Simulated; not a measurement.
# 3 layers of Bi2Te3, started at parallel, shifted by (1/3,2/3) (facing Te atop Te, which symmetry holds and which is mostly a maximum against sliding)

Computed with PBE+D3(BJ) (plane waves to 420 eV, PAW). Spin–orbit coupling is left out; with elements this heavy it can move edges by tenths of an eV. Its k-point mesh 9×9×1, Fermi–Dirac width 0.01 eV. A dipole correction is on.

The gap between facing atomic planes comes out as 3.75, 3.75 Å and the step of the vacuum level across the stack (top less bottom) comes out as 0.00 eV. The PBE gap over the mesh and listed points off it comes out as 0.78 eV, indirect (lowest direct gap 0.87 eV) and the valence and conduction edges under the vacuum level of the lower face comes out as 5.15 and 4.36 eV.

```xyz
15
Lattice="4.3560 0.0000 0.0000 -2.1780 3.7724 0.0000 0.0000 0.0000 46.4000" Properties=species:S:1:pos:R:3 pbc="T T T"
Te     0.0000     2.5149     8.0945
Bi     2.1780     1.2575     9.8317
Te     0.0000     0.0000    11.8776
Bi     0.0000     2.5149    13.9202
Te     2.1780     1.2575    15.6641
Te     2.1780     1.2575    19.4125
Bi     0.0000     0.0000    21.1566
Te     0.0000     2.5149    23.2000
Bi     2.1780     1.2575    25.2434
Te     0.0000     0.0000    26.9875
Te    -2.1780     3.7724    30.7358
Bi     0.0000     2.5149    32.4798
Te     2.1780     1.2575    34.5223
Bi    -2.1780     3.7724    36.5683
Te     0.0000     2.5149    38.3054
```
